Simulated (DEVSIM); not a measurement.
System: TiN/Ta2O5/p-Ge capacitor, at 400 K.

```tsv
layer (left to right)	material	thickness (nm)	Na (cm⁻³)
1	Ta2O5	19.0	-
2	Ge	4300	1.9e16
```

Metal gate on the left, work function 4.7 eV. Fixed charge at the semiconductor interface 0 cm⁻² (in units of +e); no interface traps.

The device is made up for the run: typed textbook-type constants, with dimensions and the other settings drawn at random. Values at 300 K; Nc and Nv go as T^1.5, mobilities as T to minus their exponent, the gap by Varshni's rule with the affinity fixed.

```tsv
parameter	Ta2O5	Ge
gap (eV)	4.4	0.664
affinity (eV)	3.3	4
permittivity	24	16
Nc (cm⁻³)	-	1.04e19
Nv (cm⁻³)	-	6e18
Varshni α (eV/K)	-	0.000477
Varshni β (K)	-	235
```

DEVSIM, 1D Poisson equation in equilibrium, Boltzmann statistics, complete ionisation; no quantum confinement or tunnelling. Metal contacts follow the ideal Schottky-Mott rule: no Fermi-level pinning, no interface dipoles.

The substrate doping was swept, all else fixed.

| substrate doping (cm^-3) | minimum of the low-frequency capacitance (μF/cm²) | flat-band voltage (V) | threshold voltage (band bending 2φF) (V) |
|---|---|---|---|
| 9.5e14 | 0.125 | 0.37 | 0.39 |
| 1.9e15 | 0.124 | 0.36 | 0.41 |
| 3.8e15 | 0.126 | 0.34 | 0.43 |
| 9.5e15 | 0.139 | 0.31 | 0.47 |
| 1.9e16 | 0.152 | 0.29 | 0.50 |
| 3.8e16 | 0.176 | 0.27 | 0.55 |

From the first row to the last the minimum of the low-frequency capacitance goes from 0.125 to 0.176. From the first row to the last the flat-band voltage goes from 0.37 to 0.27.
